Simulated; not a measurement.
Carrier properties of SrO under load (space group I4/mmm)

Consider the following.

```
SrO
1.0
    0.00000     2.58490     2.54881
    2.58490     0.00000     2.54881
    2.58490     2.58490     0.00000
Sr O
1 1
Direct
  0.00000   0.00000   0.00000
  0.50000   0.50000   0.50000
```

All values below come from PBE, rigid bands (plane waves, PAW, scalar-relativistic). Condition of this run: biaxial stress in (001) of -1.8 GPa (compression positive) (the target of the relaxation). Geometry: cell and atoms relaxed with PBEsol, then loaded as said.

The band gap comes out as 3.25 eV, the electron conductivity mass (300 K, dilute) is 0.44 (x), 0.44 (y), 0.85 (z) mₑ and the hole conductivity mass (300 K, dilute) comes out as 2.8 (x), 2.8 (y), 0.57 (z) mₑ. The effective density of states N_c (300 K) is 1.5e19 cm⁻³, the effective density of states N_v (300 K) comes out as 1.2e20 cm⁻³ and the density-of-states mass, electrons is 0.70 mₑ. The density-of-states mass, holes is 2.8 mₑ. The Seebeck coefficient, n-type 1e19 cm⁻³, 300 K is -297 μV/K, the best n-type power factor at 300 K for τ = 10 fs (best axis; densities from 1e16 to 1e21 cm⁻³ tried, whether or not they can be reached) comes out as 10.1 μW/(cm·K²) at 1e20 cm⁻³ and the Seebeck coefficient, p-type 1e19 cm⁻³, 300 K is 521 μV/K.

Rigid bands; masses and Seebeck coefficients take one relaxation time τ for all states and one kind of carrier; polarons and phonon drag are left out. Spin-orbit coupling is left out; where it splits the top of the valence band, N_v and the p-type Seebeck coefficient come out somewhat high without it. Geometry: cell and atoms relaxed with PBEsol.
